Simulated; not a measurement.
## Step by step: energy of one form of BC3 over another

We look at the energy of one form of BC3 over another. The value is E(A) − E(B), in meV per atom.

A: BC3 (Cmcm), 16 atoms in the cell; this is a structure built by hand that this text hasn't matched to a measured one.
```xyz
16
Lattice="2.5797 -4.4686 0.0000 2.5797 4.4686 0.0000 0.0000 0.0000 6.5780" Properties=species:S:1:pos:R:3 pbc="T T T"
B      2.5797     0.6663     1.6445
C      2.5797     2.2263     1.6445
B      2.5797     2.3137     4.9335
C      3.9309     1.5320     4.9335
C      3.9309    -1.5320     1.6445
C      3.9311    -0.1137     1.6445
C      3.9311     0.1137     4.9335
C      2.5797     3.8720     4.9335
C      2.5797    -3.8720     1.6445
B      2.5797    -2.3137     1.6445
C      2.5797    -2.2263     4.9335
C      1.2285     1.5320     4.9335
C      1.2285    -1.5320     1.6445
C      1.2283    -0.1137     1.6445
C      1.2283     0.1137     4.9335
B      2.5797    -0.6663     4.9335
```

B: BC3 (P6/mmm), 8 atoms in the cell; this is a structure built by hand that this text hasn't matched to a measured one.
```yaml
crystal:
  lattice:
    - [0.00000, 0.00000, 3.68110]
    - [5.15829, 0.00000, 0.00000]
    - [-2.57914, 4.46721, 0.00000]
  atoms:
    - { symbol: B, position: [0.00000, 0.66667, 0.33333] }
    - { symbol: C, position: [0.00000, 0.84123, 0.68245] }
    - { symbol: C, position: [0.00000, 0.68245, 0.84123] }
    - { symbol: C, position: [0.00000, 0.84123, 0.15877] }
    - { symbol: C, position: [0.00000, 0.15877, 0.31755] }
    - { symbol: B, position: [0.00000, 0.33333, 0.66667] }
    - { symbol: C, position: [0.00000, 0.15877, 0.84123] }
    - { symbol: C, position: [0.00000, 0.31755, 0.15877] }
```

Method: PAW, neutral cells at 0 K with nuclei at rest, on structures from PBE+D3(BJ). The program runs with its default PAW set. Other levels take these structures. The lattices are those relaxed with PBE+D3(BJ), so at other levels the solids can be strained. A dispersion term (D3(BJ), or D4 for r2SCAN) was computed beside these levels and is taken off wherever the name lacks it.

Total energies of the cells in eV, at zero smearing width. They compare only within one column; the weights balance every element.

| cell | atoms | weight | r2SCAN |
|---|---|---|---|
| A: BC3 (Cmcm) | 16 | +1 | -3643.36674 |
| B: BC3 (P6/mmm) | 8 | −2 | -1821.60609 |

r2SCAN: (-3643.36674) − 2 × (-1821.60609) = -0.155 eV; dividing by 16 atoms gives -10 meV/atom.

Both forms are stacks of flat BC3 sheets, which dispersion helps to hold together. In B each sheet lies exactly over the next. Both were relaxed from symmetric starts and not tested against sliding of the sheets, so B in particular may be a saddle and not a phase that could form. This value leaves out the D4 term, so it isn't a full account of which stacking is lower, or by how much.

What follows from the r2SCAN value alone: Against the thermal energy at 300 K, k_BT = 25.9 meV, the difference of 9.7 meV per atom is 0.37 k_BT. To turn the order at 1000 K, where k_BT = 86.2 meV, the higher one would need 0.11 k_B per atom more entropy.
